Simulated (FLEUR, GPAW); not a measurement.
A GPAW input for a self-consistent single point of a (001) slab of AlCo (cut from a parent of space group no. 221; 6 atoms in the cell) (DFT PBE, plane waves, GPAW PAW datasets PBE (gpaw-data 1.0.1)):

```python
from ase import Atoms
from ase.units import GPa
from gpaw import GPAW

atoms = Atoms(['Al', 'Al', 'Al', 'Co', 'Co', 'Co'],
              cell=[[2.774853, 0.000000, 0.000000],
                    [0.000000, 2.774853, 0.000000],
                    [0.000000, 0.000000, 23.048500]],
              scaled_positions=[[0.000000, 0.000000, 0.408257],
                                [0.000000, 0.000000, 0.530581],
                                [0.000000, 0.000000, 0.652906],
                                [0.500000, 0.500000, 0.347094],
                                [0.500000, 0.500000, 0.469419],
                                [0.500000, 0.500000, 0.591743]],
              pbc=True)

calc = GPAW(mode={'name': 'pw', 'ecut': 800},
            xc='PBE',
            kpts={'size': (12, 12, 1), 'gamma': True},
            occupations={'name': 'methfessel-paxton', 'width': 0.136, 'order': 0},
            nbands=-12,
            convergence={'density': 1e-05},
            symmetry={'symmorphic': False, 'tolerance': 0.0005},
            maxiter=150)

atoms.calc = calc

energy = atoms.get_potential_energy()
print('Energy (eV):', round(energy, 6))
forces = atoms.get_forces()
print('Forces (eV/Ang):')
print(forces.round(5))
stress = atoms.get_stress()
print('Stress (GPa, Voigt):', (stress / GPa).round(4))
```

Q: Write the same calculation as an input for FLEUR.

A: This is the input that was run; spellings and numerical settings could be chosen otherwise.

Input of the input generator:

```
AlCo
&input film=t /
5.2437122061 0.0000000000 0.0000000000
0.0000000000 5.2437122061 0.0000000000
0.0000000000 0.0000000000 22.3197494842 19.3197494842
1.0
1.0 1.0 1.0

6
13 0.0000000000 0.0000000000 -3.9958987121
13 0.0000000000 0.0000000000 1.3319662374
13 0.0000000000 0.0000000000 6.6598747421
27 0.5000000000 0.5000000000 -6.6598747421
27 0.5000000000 0.5000000000 -1.3319662374
27 0.5000000000 0.5000000000 3.9958987121

&comp jspins=1 /
&kpt div1=12 div2=12 div3=1 gamma=t /
&end /
```

```xml
<?xml version="1.0" encoding="UTF-8" standalone="no"?>
<fleurInput fleurInputVersion="0.39">
   <comment>
      AlCo                                                                                                
   </comment>
   <calculationSetup>
      <cutoffs Kmax="4.3" Gmax="12.9" GmaxXC="12.9" numbands="0"/>
      <scfLoop itmax="80" minDistance="0.00001" maxIterBroyd="99" imix="Anderson" alpha="0.05" precondParam="0.8" spinf="2.0"/>
      <coreElectrons ctail="T" frcor="F" kcrel="0" coretail_lmax="0"/>
      <xcFunctional name="pbe" relativisticCorrections="F"/>
      <magnetism jspins="1"/>
      <soc l_soc="F" theta="0.0" phi="0.0" spav="F"/>
      <expertModes spex="0" secvar="F"/>
      <geometryOptimization l_f="T" forcealpha="1.0" forcemix="BFGS" epsdisp="0.00001" epsforce="0.00001"/>
      <ldaU l_linMix="F" mixParam="0.05" spinf="1.0"/>
   </calculationSetup>
   <cell>
      <bzIntegration valenceElectrons="54.0" mode="gauss" fermiSmearingEnergy="0.00499791">
         <kPointListSelection listName="default-1"/>
         <!-- k-points included here -->
         <xi:include xmlns:xi="http://www.w3.org/2001/XInclude" href="kpts.xml"> </xi:include>
      </bzIntegration>
      <!-- symmetry operations included here -->
      <xi:include xmlns:xi="http://www.w3.org/2001/XInclude" href="sym.xml"> </xi:include>
      <filmLattice scale="1.0" dVac="20.5000" dTilda="23.0000">
         <bravaisMatrixFilm>
            <row-1>    5.2437122060999997     0.0000000000000000</row-1>
            <row-2>    0.0000000000000000     5.2437122060999997</row-2>
         </bravaisMatrixFilm>
         <vacuumEnergyParameters vacuum="1" spinUp="-.25" spinDown="-.25"/>
         <vacuumEnergyParameters vacuum="2" spinUp="-.25" spinDown="-.25"/>
      </filmLattice>
   </cell>
   <atomSpecies>
      <species name="Aluminum (Al)" element="Al" atomicNumber="13">
         <mtSphere radius="1.60" gridPoints="565" logIncrement="0.02"/>
         <atomicCutoffs lmax="6" lnonsphr="4"/>
         <electronConfig flipSpins="F">
            <coreConfig>(1s1/2) (2s1/2) (2p1/2) (2p3/2)</coreConfig>
            <valenceConfig>(3s1/2) (3p1/2) (3p3/2)</valenceConfig>
            <stateOccupation state="(3p1/2)" spinUp="0.1666666666667" spinDown="0.1666666666667"/>
            <stateOccupation state="(3p3/2)" spinUp="0.3333333333333" spinDown="0.3333333333333"/>
         </electronConfig>
         <energyParameters s="3" p="3" d="3" f="4"/>
      </species>
      <species name="Cobalt (Co)" element="Co" atomicNumber="27">
         <mtSphere radius="2.34" gridPoints="823" logIncrement="0.015"/>
         <atomicCutoffs lmax="10" lnonsphr="8"/>
         <electronConfig flipSpins="F">
            <coreConfig>(1s1/2) (2s1/2) (2p1/2) (2p3/2) (3s1/2)</coreConfig>
            <valenceConfig>(3p1/2) (3p3/2) (4s1/2) (3d3/2) (3d5/2)</valenceConfig>
            <stateOccupation state="(3d3/2)" spinUp="1.4" spinDown="1.4"/>
            <stateOccupation state="(3d5/2)" spinUp="2.1" spinDown="2.1"/>
         </electronConfig>
         <energyParameters s="4" p="4" d="3" f="4"/>
         <lo type="SCLO" l="1" n="3" eDeriv="0"/>
      </species>
   </atomSpecies>
   <atomGroups>
      <atomGroup species="Aluminum (Al)">
         <filmPos label="                   1">.0000000000 .0000000000 -3.9958987121</filmPos>
         <force calculate="T" relaxXYZ="TTT"/>
      </atomGroup>
      <atomGroup species="Aluminum (Al)">
         <filmPos label="                   2">.0000000000 .0000000000 1.3319662374</filmPos>
         <force calculate="T" relaxXYZ="TTT"/>
      </atomGroup>
      <atomGroup species="Aluminum (Al)">
         <filmPos label="                   3">.0000000000 .0000000000 6.6598747421</filmPos>
         <force calculate="T" relaxXYZ="TTT"/>
      </atomGroup>
      <atomGroup species="Cobalt (Co)">
         <filmPos label="                   4">1.000/2.000 1.000/2.000 -6.6598747421</filmPos>
         <force calculate="T" relaxXYZ="TTT"/>
      </atomGroup>
      <atomGroup species="Cobalt (Co)">
         <filmPos label="                   5">1.000/2.000 1.000/2.000 -1.3319662374</filmPos>
         <force calculate="T" relaxXYZ="TTT"/>
      </atomGroup>
      <atomGroup species="Cobalt (Co)">
         <filmPos label="                   6">1.000/2.000 1.000/2.000 3.9958987121</filmPos>
         <force calculate="T" relaxXYZ="TTT"/>
      </atomGroup>
   </atomGroups>
   <output dos="F" band="F" slice="F">
      <checks vchk="F" cdinf="F"/>
      <bandDOS minEnergy="-.5*Htr" maxEnergy="0.5*Htr" sigma="0.015" storeEVData="T"/>
      <vacuumDOS vacdos="F" integ="F" star="F" nstars="0" locx1="0.0" locy1="0.0" locx2="0.0" locy2="0.0" nstm="0" tworkf="0.0"/>
      <unfoldingBand unfoldBand="F" supercellX="1" supercellY="1" supercellZ="1"/>
      <plotting iplot="0" polar="F">
         <plot TwoD="T" vec1="  1.0  0.0  0.0" vec2="  0.0  1.0  0.0" vec3="  0.0  0.0  1.0" zero="  0.0  0.0 -0.5" file="plot"/>
      </plotting>
      <chargeDensitySlicing numkpt="0" minEigenval="0.0" maxEigenval="0.0" nnne="0" pallst="F"/>
      <specialOutput eonly="F"/>
      <magneticCircularDichroism mcd="F" energyLo="-10.0" energyUp="0.0"/>
   </output>
  <!-- We include the file relax.xml here to enable relaxations (see documentation) -->
  <xi:include xmlns:xi="http://www.w3.org/2001/XInclude" href="relax.xml"> <xi:fallback/> </xi:include>
</fleurInput>
```

Basis, cutoffs, solver keys and any potentials are the target program's own. This input uses DFT, PBE, all-electron FLAPW (FLEUR, film geometry), scalar-relativistic valence.

The starting cell comes from a database of computed structures (which also holds hypothetical and non-ambient phases and stackings), without a prior relaxation at this level. The slab is cut from that crystal, and its faces are unrelaxed. Its lattice was rescaled in the plane by a random factor within 2.5 % of one.
